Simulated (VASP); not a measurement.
**Au: transverse stress against strain**

Au (fcc, Fm-3m, 16.991 Å³/atom at rest, cube axes along x, y and z) under a strain ε along a cube axis (axis z), the other axes held. PBEsol in VASP (plane waves, PAW), 480 eV, 18×18×18 Γ-centred mesh, Methfessel-Paxton smearing 0.10 eV; the cell's one atom is held in place by symmetry, so no ions are relaxed. Stress is positive for a compressed cell.

Here s stands for strain and y for stress xx.

| strain (%) | stress xx (GPa) |
|---|---|
| -3.00 | ? |
| -1.50 | 2.76 |
| -1.00 | 1.86 |
| -0.50 | 0.98 |
| 0.00 | 0.12 |
| 0.50 | -0.71 |
| 1.00 | -1.51 |
| 1.50 | -2.28 |

Taking a straight line for y over the 7 complete rows: Means: s 0, y 0.174. About the means, the sum of products is -11.775 and the sum of squares of s is 7.0000; the slope is their ratio. Least squares gives y = 0.174 - 1.6821·s. Residuals (row less fit): 0.063, 0.004, -0.035, -0.054, -0.043, -0.002, 0.069; standard error 0.054 (degrees of freedom: 5). The slope gives the elastic constant C12 = 168 ± 2 GPa.

Question: Predict the withheld y at s = -3.00 from the fit, and compare with the calculation.

Answer: y = 0.174 - 1.6821 × (-3.0) = 5.220 GPa. The calculation gives 5.67 GPa, 0.450 GPa above the prediction (5.7 % of the range of y in the table). The row lies outside the fitted rows, so this is an extrapolation. From the scatter of the fitted rows alone, a prediction at this place has a standard error of 0.085 GPa, so the miss is 5.3 times that.

One order more, fitted to all 13 runs of the series, follows each within 0.01, so the miss is the next term of a smooth law. In a metal these values are sensitive to mesh and smearing; energies are taken to zero smearing, stresses follow the free energy. Rows are the converged runs of the series near zero and its far end; series whose fitted rows scatter by over a few per cent of the range, as at a crossing or softening among them, aren't shown in this form. Most that stay on the fit to the last digits aren't either.
